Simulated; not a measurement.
Work function of Ir(110) slab, unreconstructed by several functionals

All runs by the program (plane waves, PAW, no spin-orbit coupling): 9 layers on the in-plane lattice of PBE, ions relaxed at each level.

| level | work function (eV) | rough cost against PBE (one kind of shared host) |
|---|---|---|
| LDA | 5.30 | within a factor of 2 |
| PBE | [?] | 1 |
| PBEsol | [?] | within a factor of 2 |
| r2SCAN | 4.91 | within a factor of 2 |

Problem. Some entries are withheld; supply them.

Solution. 
- PBE, work function (eV): 4.98
- PBEsol, work function (eV): 5.06

The program is a code for electronic structure.
